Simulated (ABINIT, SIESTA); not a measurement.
A SIESTA input for a self-consistent single point of SrClF (P4/nmm, 6 atoms in the cell) (DFT, GGA PBEsol, numerical atomic orbitals DZP, PseudoDojo PBEsol standard norm-conserving potentials (rewritten from UPF to PSML)):

```
# files in the folder: Sr.psml Cl.psml F.psml (PseudoDojo PBEsol standard)
SystemName  SrClF
SystemLabel siesta

NumberOfAtoms                6
NumberOfSpecies              3
%block ChemicalSpeciesLabel
  1 38 Sr
  2 17 Cl
  3 9 F
%endblock ChemicalSpeciesLabel
LatticeConstant              1.0 Bohr
%block LatticeVectors
     7.803869696    0.000000000    0.000000000
     0.000000000    7.803869696    0.000000000
     0.000000000    0.000000000   13.183882178
%endblock LatticeVectors
AtomicCoordinatesFormat      ScaledCartesian
%block AtomicCoordinatesAndAtomicSpecies
     0.000000000    3.901934848   10.540513802  1
     3.901934848    0.000000000    2.643368377  1
     3.901934848    0.000000000    8.502285617  2
     0.000000000    3.901934848    4.681596562  2
     3.901934848    3.901934848    0.000000000  3
     0.000000000    0.000000000    0.000000000  3
%endblock AtomicCoordinatesAndAtomicSpecies

XC.functional                GGA
XC.authors                   PBEsol
PAO.BasisSize                DZP
PAO.EnergyShift              0.01 Ry
MeshCutoff                   300 Ry
%block kgrid.MonkhorstPack
    7   0   0  0.0
    0   7   0  0.0
    0   0   4  0.0
%endblock kgrid.MonkhorstPack
OccupationFunction           FD
ElectronicTemperature        116.05 K

MaxSCFIterations             150
SCF.Mixer.Method             Pulay
SCF.Mixer.Weight             0.2
SCF.Mixer.History            8
SCF.DM.Tolerance             1.0E-05
Diag.ParallelOverK           true
WriteForces                  true
```

Problem. Translate this input to ABINIT.

Solution. One input that does it (others would too):

```
# SrClF, PseudoDojo nc-sr-04 PBEsol standard
pp_dirpath "./"
pseudos "Sr.upf, Cl.upf, F.upf"
acell 3*1.0
rprim
         7.8038696960    0.0000000000    0.0000000000
         0.0000000000    7.8038696960    0.0000000000
         0.0000000000    0.0000000000   13.1838821783
natom 6
ntypat 3
znucl 38 17 9
typat 1 1 2 2 3 3
xred
         0.0000000000    0.5000000000    0.7995000000
         0.5000000000    0.0000000000    0.2005000000
         0.5000000000    0.0000000000    0.6449000000
         0.0000000000    0.5000000000    0.3551000000
         0.5000000000    0.5000000000    0.0000000000
         0.0000000000    0.0000000000    0.0000000000
ecut 42
occopt 3
tsmear 0.00036749
nband 31
kptopt 1
ngkpt 7 7 4
nshiftk 1
shiftk 0 0 0
nstep 50
tolvrs 1.0e-10
prtwf 0
prtden 0
enunit 2
```

The basis settings do not carry over. The potentials are the same PseudoDojo PBEsol standard set, read here as UPF instead of PSML. This input uses DFT, PBEsol, plane waves, norm-conserving pseudopotentials (PseudoDojo nc-sr-04 PBEsol standard).

The starting cell comes from a database of computed structures (which also holds hypothetical and non-ambient phases and stackings), without a prior relaxation at this level.
